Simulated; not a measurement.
Take SnS in the GeS type structure (space group Pnma, No. 62) as the base.

```xyz
8
Lattice="11.1550 0.0000 0.0000 0.0000 3.9998 0.0000 0.0000 0.0000 4.2614" Properties=species:S:1:pos:R:3 pbc="T T T"
Sn     6.8983     2.9998     2.6072
Sn     9.8341     0.9999     0.4765
Sn     4.2566     0.9999     1.6542
Sn     1.3208     2.9998     3.7849
S      3.9363     2.9998     4.1560
S      1.6412     0.9999     2.0253
S      7.2187     0.9999     0.1054
S      9.5137     2.9998     2.2361
```

Levels (PAW): PBE-D3(BJ) (420 eV, scalar-relativistic without spin-orbit coupling); r2SCAN (500 eV, scalar-relativistic without spin-orbit coupling); HSE06 (420 eV, spin-orbit coupling left out); PBE+SOC (420 eV, spin-orbit coupling included).

One geometry, relaxed with PBE-D3(BJ), under each level:

```tsv
level	band gap	lowest conduction level above the VBM at special points	electron mass
PBE-D3(BJ)	0.70 eV	Γ 0.78 eV; Y 1.16 eV; U 1.34 eV; Z 1.43 eV	2.8 mₑ along a, 0.13 mₑ along b, 0.21 mₑ along c (off the special points)
r2SCAN	___	___	–
HSE06	1.03 eV	Γ 1.12 eV; Y 1.50 eV; U 1.71 eV	–
PBE+SOC	0.68 eV	Γ 0.76 eV; Y 1.13 eV; U 1.30 eV; Z 1.37 eV	2.2 mₑ along a, 0.13 mₑ along b, 0.22 mₑ along c (off the special points)
```

Problem. Give the withheld r2SCAN results.

Solution. 
- r2SCAN, band gap: 0.87 eV
- r2SCAN, lowest conduction level above the VBM at special points: Γ 0.87 eV; Y 1.30 eV; U 1.47 eV; Z 1.57 eV

Single points use the geometry relaxed with PBE-D3(BJ). The hybrid gap comes from the SCF mesh plus the semilocal run's edge points and a few special points and is an upper bound. Differences between runs with and without spin-orbit coupling are approximate. Masses are band curvatures over ±0.01 Å⁻¹ around the edge. No phonon test of stability was made.
